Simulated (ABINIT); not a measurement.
## Several settings converged on Ni (Fm-3m, 1 atom in the cell)

```
CELL_PARAMETERS angstrom
      0.00000     1.75472     1.75472
      1.75472     0.00000     1.75472
      1.75472     1.75472     0.00000
ATOMIC_POSITIONS crystal
  Ni 0.00000 0.00000 0.00000
```
Moments meant for the start (each program seeds them in its own way; μB, in the order of the atoms Ni): 1.0.

Base method: PBE, norm-conserving pseudopotentials (PseudoDojo nc-sr-05 PBE standard) (plane waves; ABINIT).

Base settings: pseudos = [Ni.upf]; ecut = 49 Ha; ixc = 11; nsppol = 2; occopt = 7; tsmear = 0.00367493 Ha; ngkpt = 7 7 7; nshiftk = 1; shiftk = 0 0 0; potentials = PseudoDojo nc-sr-05 PBE standard.

The count of work is k-points × plane waves × bands × iterations; it is no time. 

**The k-point mesh**

The second cell is the first with its lattice scaled by 0.98.

Only quantities that move along the ladder and can be compared are tabulated.

All rows are ferromagnetic. The size of the moment changes with the mesh, and this is part of the mesh error.

| ngkpt | free energy less the last step's (meV/atom) | energy of the compressed cell less the first (meV/atom) | pressure (GPa) | net moment (μB/atom) | count of work / last |
|---|---|---|---|---|---|
| 3 3 3 | 91.77 | 67.54 | 9.31 | 1.111 | 0.035 |
| 5 5 5 | 60.40 | 50.96 | 5.61 | 0.947 | 0.095 |
| 7 7 7 | 5.23 | 33.12 | 2.61 | 0.752 | 0.24 |
| 8 8 8 | -4.97 | 34.85 | 1.84 | 0.699 | 0.28 |
| 10 10 10 | -7.55 | 36.01 | 2.13 | 0.730 | 0.45 |
| 11 11 11 | -3.08 | 31.88 | 1.19 | 0.585 | 0.49 |
| 14 14 14 | 0.00 | 33.15 | 1.71 | 0.642 | 1.0 |

Coarsest ngkpt that holds the net moment within 0.05 μB/atom: not settled: the last two steps still differ by 0.057 μB/atom, over half the tolerance, so the ladder does not show it.

**The k-point mesh at a smearing width of 0.05 eV**

In this ladder: tsmear = 0.00183747 Ha.

The second cell is the first with its lattice scaled by 0.98.

Only quantities that move along the ladder and can be compared are tabulated.

| ngkpt | free energy less the last step's (meV/atom) | energy of the compressed cell less the first (meV/atom) | pressure (GPa) | net moment (μB/atom) | count of work / last |
|---|---|---|---|---|---|
| 6 6 6 | -26.82 | 29.75 | 0.62 | 0.639 | 0.050 |
| 8 8 8 | -1.74 | 34.56 | 1.77 | 0.699 | 0.091 |
| 10 10 10 | -5.12 | 35.92 | 2.10 | 0.734 | 0.16 |
| 14 14 14 | 3.05 | 32.84 | 1.84 | 0.669 | 0.39 |
| 21 21 21 | 0.00 | 33.09 | 1.67 | 0.656 | 1.0 |

Coarsest ngkpt that holds the free energy within 2 meV/atom: not settled: the last two steps still differ by 3.1 meV/atom, over half the tolerance, so the ladder does not show it.

Coarsest ngkpt that holds the net moment within 0.05 μB/atom of the last step, with all finer ones: 14 14 14, at 0.39 of the last step's count of work; the step before is off by 0.078 μB/atom.

State of the pressure at the end of the ladder: still drifting one way, by 0.43 GPa over the last two steps, so the last step is no safe reference.

**The width of Gaussian smearing**

In this ladder: ngkpt = 12 12 12.

Narrow widths need finer meshes than wide ones, so the last steps can hold mesh noise.

Only quantities that move along the ladder and can be compared are tabulated; pressure and forces are left out, as mesh noise rules them at narrow widths.

Wide smearing lowers the moment and at the widest setting removes it, so the steps in free energy include this loss of magnetism.

```tsv
tsmear	free energy less the last step's (meV/atom)	net moment (μB/atom)
0.0367493 Ha	-385.71	0.000
0.0183747 Ha	-95.69	0.553
0.0110248 Ha	-32.65	0.647
0.00367493 Ha	0.00	0.700
```

Widest tsmear that holds the free energy within 5 meV/atom: not settled: the last two steps still differ by 33 meV/atom, over half the tolerance, so the ladder does not show it.

Widest tsmear that holds the net moment within 0.02 μB/atom: not settled: the last two steps still differ by 0.053 μB/atom, over half the tolerance, so the ladder does not show it.

On the base run: the starting cell has typed, rounded lattice constants, without a prior relaxation at this level. Its lattice was rescaled by up to half a per cent. With one magnetic atom in the cell only a parallel order is possible. Without a gap this mesh is coarse (it stands for a supercell whose shortest vector is 17 Å).

Left out of this page: 1 run of the series outside the window shown, repeating another row's setting, or not comparable; 1 run of the series failed or unconverged.
